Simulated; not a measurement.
Start of a relaxation of SnS2 on SnS2 on SnS2 (SnS2 octahedral (1T); facing atoms over hollows or bridges):

```yaml
crystal:
  lattice:
    - [3.66429, 0.00000, 0.00000]
    - [-1.83214, 3.17337, 0.00000]
    - [0.00000, 0.00000, 33.08000]
  atoms:
    - { symbol: S, position: [0.66667, 0.33333, 0.27207] }
    - { symbol: Sn, position: [0.00000, 0.00000, 0.31681] }
    - { symbol: S, position: [0.33333, 0.66667, 0.36155] }
    - { symbol: S, position: [0.66667, 0.33333, 0.45526] }
    - { symbol: Sn, position: [0.33333, 0.66667, 0.50000] }
    - { symbol: S, position: [0.00000, 0.00000, 0.54474] }
    - { symbol: S, position: [0.66667, 0.33333, 0.63845] }
    - { symbol: Sn, position: [0.00000, 0.00000, 0.68319] }
    - { symbol: S, position: [0.33333, 0.66667, 0.72793] }
```

Calculation: PBE+D3(BJ) (plane waves to 420 eV, PAW). No spin–orbit coupling. Its k-point mesh 9×9×1, Fermi–Dirac width 0.01 eV. A dipole correction is on.

Held fixed: the whole cell; free forces relaxed under 0.012 eV/Å.

**Question.** What does it relax into, and how much energy is released?

**Answer.** The energy falls by 0.015 eV, and the end has space group P3m1, which the start had and the run cannot lower; the largest move of an atom within the cell is 0.218 Å (S3).

```yaml
crystal:
  lattice:
    - [3.66429, 0.00000, 0.00000]
    - [-1.83214, 3.17337, 0.00000]
    - [0.00000, 0.00000, 33.08000]
  atoms:
    - { symbol: S, position: [0.66667, 0.33333, 0.27850] }
    - { symbol: Sn, position: [0.00000, 0.00000, 0.32336] }
    - { symbol: S, position: [0.33333, 0.66667, 0.36814] }
    - { symbol: S, position: [0.66667, 0.33333, 0.45522] }
    - { symbol: Sn, position: [0.33333, 0.66667, 0.50001] }
    - { symbol: S, position: [0.00000, 0.00000, 0.54474] }
    - { symbol: S, position: [0.66667, 0.33333, 0.63187] }
    - { symbol: Sn, position: [0.00000, 0.00000, 0.67667] }
    - { symbol: S, position: [0.33333, 0.66667, 0.72149] }
```
